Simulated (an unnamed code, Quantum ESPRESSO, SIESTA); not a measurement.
**Code comparison for RuAl (P1, 2 atoms in the cell)**

Self-consistent single point.

```
RuAl
1.0
    2.99000     0.00000     0.00000
    0.00000     2.99000     0.00000
    0.00000     0.00000     2.99000
Al Ru
1 1
Direct
  0.49754   0.49206   0.49458
  0.00246   0.00794   0.00542
```

Shared settings, as the unnamed code writes them: kpoints.mp_grid.grid = 7 7 7; magnetization.spin_orbit = true; scf.occupations.method = gaussian; scf.occupations.width = 0.05 eV. Potentials and cutoffs stand in the table.

```
code                                                                                                                                                                   model  pressure (GPa)  largest force (eV/Å)       cutoff
----------------  ----------------------------------------------------------------------------------------------------------------------------------------------------------  --------------  --------------------  -----------
Quantum ESPRESSO                                                              PBE, spin-orbit coupling, PseudoDojo fully relativistic norm-conserving (PBE) pseudopotentials            3.24                 0.472        85 Ry
unnamed                                                                                                                      PBE with spin-orbit coupling, default PAW files            3.10                 0.466      default
SIESTA            GGA PBE with spin-orbit coupling, numerical atomic orbitals DZP, PseudoDojo PBE fully relativistic norm-conserving potentials (rewritten from UPF to PSML)               –                 0.524  grid 300 Ry
```

A dash marks a value that a program does not give, or that is left out as unsure.

The spread over the programs that give each value: pressure within 0.14 GPa; largest force within 0.058 eV/Å.

SIESTA uses small atom-centred bases, whose incompleteness enters pressures, forces and empty levels differently from a plane-wave cutoff. The unnamed code's pressure is given at a fixed set of plane waves, as the other plane-wave codes print theirs; with its correction for the finite basis it is 3.17 GPa.

The starting cell has typed, rounded lattice constants, without a prior relaxation at this level. Its atoms were displaced at random from the sites of space group no. 221.

Left out of this page: ABINIT (failed or unconverged); Elk (not drawn, or without a comparable value).

Keys are those of the unnamed code.
